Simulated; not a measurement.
Adsorption energy and surface dipole of H on the unreconstructed (0001) surface of Ti2AlC (top plane Al), one in a 2x2 cell, started at the site 'bridge Al-Al (span 3.1 Å)', worked from the runs' numbers; total energies count from the potentials' own zero.

The numbers are results of r2SCAN, at the PBE geometry (plane waves to 500 eV, PAW), not measurements.

Slab: 37 atoms, 13.7 Å thick at the start under the adsorbate; k 5x5x1, smearing 0.1 eV, dipole-corrected; single point; on the structure that PBE left; no spin, no spin-orbit, no U, no dispersion correction.

```tsv
quantity	value
slab with the adsorbate	-48604.240 eV
clean slab, same cell and mesh	-48588.560 eV
reference, ½ H2(g)	-15.945 eV
area of the cell	32.56 Å²
shift of the top vacuum level on adsorption	0.073 eV
```

### Question
What is the adsorption energy against this reference?

### Answer
E(slab + adsorbate) − E(slab) − E(reference) = 0.26 eV, so the adsorbate is less stable on the surface than in the reference, at a coverage of 3.07 a nm².

### Question
What dipole does the adsorbate add along the outward normal (Helmholtz relation, ε₀ = 0.005526 e/(V·Å))?

### Answer
p = −ε₀·A·ΔV = -0.013 e·Å = -0.06 D; its negative end points to the vacuum, which raises the vacuum level.
